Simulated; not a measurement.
Step 3 of the relaxation of Be interstitial in zinc-blende AlN, charge +2: positions (Å) and forces (eV/Å). Level of theory: PBE, PAW (plane waves to 420 eV). 2×2×2 shifted k-points, no spin polarisation. The relaxation began from host sites, with small random moves. Other starts of this defect can end lower.

```
65
Lattice="8.8062 0.0000 0.0000 0.0000 0.0000 -8.8062 0.0000 8.8062 0.0000" Properties=species:S:1:pos:R:3:forces:R:3 pbc="T T T"
Al    -0.1340    -0.1206     0.1385    0.1271    0.1287   -0.1561
Al    -0.1307     2.3412    -2.3376    0.1680   -0.1244    0.2468
Al     2.3104     2.3293     0.1187   -0.1294   -0.1671   -0.1712
Al     2.3355    -0.1279    -2.3420    0.0006    0.0239    0.0822
N      1.0952     3.1975    -1.1120   -0.0117    0.1568    0.0514
N      1.0973     1.1030    -3.1818    0.0186   -0.0304   -0.1639
N      3.1730     1.0974    -1.1058    0.2403    0.0298   -0.0234
N      3.2976     3.3014    -3.2985    0.1877    0.1282   -0.1541
Al    -0.0141     4.3953     0.0080    0.1904   -0.0737   -0.1736
Al    -0.0113     6.6215    -2.2132    0.1222    0.0570    0.1397
Al     2.2091     6.6228     0.0063   -0.0894    0.0886   -0.0915
Al     2.2117     4.3990    -2.2166   -0.1246   -0.1059    0.1746
N      1.0960     7.8377    -1.1037    0.0190   -0.1169   -0.0354
N      1.1003     5.5091    -3.2845   -0.0279    0.0308   -0.2291
N      3.2810     5.5122    -1.1053    0.1990   -0.0120   -0.0085
N      3.3681     7.6448    -3.3730    0.0535   -0.1099   -0.1146
Al    -0.0115    -0.0098    -4.3966    0.1036    0.1374    0.1452
Al    -0.0133     2.2145    -6.6137    0.1607   -0.1610   -0.1097
Al     2.2109     2.2163    -4.3905   -0.0797   -0.1446    0.0684
Al     2.2080    -0.0062    -6.6117   -0.0586    0.0916   -0.2022
N      1.0999     3.2844    -5.5036   -0.0400    0.1780    0.0128
N      1.0973     1.0964    -7.8170   -0.0523    0.0924    0.1911
N      3.2816     1.1035    -5.5067    0.1672    0.0099    0.0770
N      3.3554     3.3601    -7.6553    0.0901    0.0961    0.1390
Al    -0.0038     4.4356    -4.4347    0.0906   -0.1152    0.1556
Al    -0.0053     6.5777    -6.5767    0.1262    0.1076   -0.1968
Al     2.2020     6.5796    -4.4369   -0.0299    0.0550    0.1168
Al     2.1990     4.4287    -6.5812   -0.0082   -0.0834   -0.1667
N      1.0987     7.7263    -5.5067   -0.0231   -0.1782    0.0349
N      1.0998     5.5064    -7.7306   -0.0428    0.0311    0.2322
N      3.3001     5.5023    -5.5103    0.1119    0.0156    0.0402
N      3.2955     7.7142    -7.7107    0.1579   -0.1713    0.1823
Al     4.3913    -0.0089     0.0078   -0.1529    0.1351   -0.1269
Al     4.3932     2.2100    -2.2119   -0.1810   -0.0879    0.1076
Al     6.6202     2.2167     0.0070    0.0321   -0.1819   -0.1355
Al     6.6181    -0.0087    -2.2192    0.0699    0.1321    0.2024
N      5.5026     3.2842    -1.1039    0.0384    0.1754    0.0082
N      5.5043     1.1022    -3.2853   -0.0028    0.0068   -0.2101
N      7.8283     1.1031    -1.1091   -0.1503    0.0030    0.0484
N      7.6384     3.3710    -3.3695   -0.0952    0.0886   -0.1398
Al     4.4267     4.4297    -0.0022   -0.1718   -0.0852   -0.0909
Al     4.4325     6.5818    -2.2104   -0.1354    0.0830    0.1408
Al     6.5747     6.5791     0.0013    0.0844    0.1201   -0.1185
Al     6.5747     4.4350    -2.2063    0.0948   -0.1026    0.0803
N      5.5029     7.7296    -1.1049    0.0384   -0.1914   -0.0121
N      5.5010     5.5059    -3.3064    0.0439   -0.0021   -0.1520
N      7.7234     5.5071    -1.1026   -0.2037    0.0304   -0.0088
N      7.7109     7.7107    -3.3005   -0.1947   -0.1729   -0.2327
Al     4.4337    -0.0008    -4.4365   -0.1458    0.1149    0.1104
Al     4.4264     2.2049    -6.5827   -0.1479   -0.0738   -0.1821
Al     6.5731     2.2088    -4.4359    0.0943   -0.0835    0.1437
Al     6.5750    -0.0015    -6.5759    0.0780    0.1046   -0.1803
N      5.4962     3.3030    -5.5098    0.0810    0.1573    0.0021
N      5.5031     1.1025    -7.7307    0.0549    0.0193    0.2129
N      7.7213     1.1027    -5.5028   -0.1653    0.0050   -0.0206
N      7.7124     3.2995    -7.7109   -0.2212    0.1892    0.1852
Al     4.4039     4.4062    -4.4087   -0.0929   -0.0357    0.0493
Al     4.4038     6.6013    -6.6061   -0.1219    0.0871   -0.0766
Al     6.6018     6.6020    -4.4104    0.0201    0.0857    0.0945
Al     6.5987     4.4086    -6.6053    0.0275   -0.0870   -0.0837
N      5.5006     7.7052    -5.5090    0.0585   -0.1505    0.0308
N      5.4971     5.5052    -7.7107    0.0833   -0.0301    0.1536
N      7.7028     5.5051    -5.5074   -0.1361   -0.0060   -0.0060
N      7.6409     7.6440    -7.6439   -0.1281   -0.1118    0.1393
Be     1.0908     1.0645    -1.1338   -0.0685    0.0001   -0.0265
```

The cell's energy here lies 3.26 eV above the relaxed end, reached after 15 steps.
